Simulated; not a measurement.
System: chalcopyrite LiInTe2. Method: r²SCAN (plane waves, PAW).

Numerical settings: plane-wave cutoff 560 eV, 8×8×8 k mesh, Fermi–Dirac smearing 0.01 eV, scalar-relativistic PAW data made under PBE.

The volume scan:

```tsv
V (Å³/atom)	E − E_lowest (meV/atom)	P (GPa)
32.048	4.66	1.163
32.716	1.12	0.549
33.384	0.00	0.000
34.051	1.05	-0.497
34.719	4.02	-0.931
```

**Question.** Estimate the bulk modulus from the pressures at 32.716 and 34.051 Å³/atom, and compare it with a fit to all energies.

**Answer.** B = −V dP/dV. Between V = 32.716 and 34.051 Å³/atom, dP/dV = (-0.497 − (0.549))/(34.051 − 32.716) = -0.784 GPa per Å³/atom; at the midpoint 33.383 Å³/atom this gives B ≈ 26.2 GPa. The third-order Birch–Murnaghan fit gives V0 = 33.383 Å³/atom, B0 = 25.9 GPa, B′ = 4.6, which lies within 1 % of that estimate.

Shape and atoms are relaxed at each volume.

Note: the bulk modulus comes from volumes at which shape and atoms were relaxed.

Spin–orbit coupling is not included.

Computed values are for the static lattice.

Computing time: around 100 core-minutes (rough).

The program is a quantum-chemistry and plane-wave code.
